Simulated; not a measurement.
Start from Ti₃Al (space group P6_3/mmc, No. 194; a = 5.755 Å, c = 4.655 Å). Axes: x lies along a and z along c of the hexagonal cell.

(Cell as relaxed with PBE.)

Levels (PAW, earlier PAW set): PBE (420 eV, no SOC); r2SCAN (500 eV, no spin-orbit coupling).

Each level relaxes its own structure.

```
base                         PBE       r2SCAN
-------------------  -----------  -----------
volume per atom         16.69 Å³     16.56 Å³
lattice parameter a  10.876 bohr  10.861 bohr
band gap                    zero         zero
```

It is then changed as follows: uniaxial strain ε_yy = −1.15 %, all other strain components held at zero; the atoms relax in the strained cell.

| quantity | PBE | r2SCAN |
|---|---|---|
| largest internal atomic displacement | 0.015 Å | ? |
| pressure (mean of the normal stresses, compression positive) | 1.3 GPa | ? |
| energy relative to the base (free energy F) | +1.3 meV/atom | ? |
| shortest interatomic distance | 5.300 bohr | ? |
| band gap | zero | ? |

Q: Given the PBE results, estimate those of r2SCAN.

A: 
- largest internal atomic displacement, r2SCAN: 0.016 Å
- pressure (mean of the normal stresses, compression positive), r2SCAN: 1.4 GPa
- energy relative to the base (free energy F), r2SCAN: +1.4 meV/atom
- shortest interatomic distance, r2SCAN: 5.280 bohr
- band gap, r2SCAN: zero

PBE's shortest interatomic distance lies 0.0207 bohr above r2SCAN's (0.4 %); the two agree on the band gap. Neither level is exact; r2SCAN is the comparison here, not a measurement.

Whether these cells are dynamically stable was not tested. All final runs are without spin polarisation.
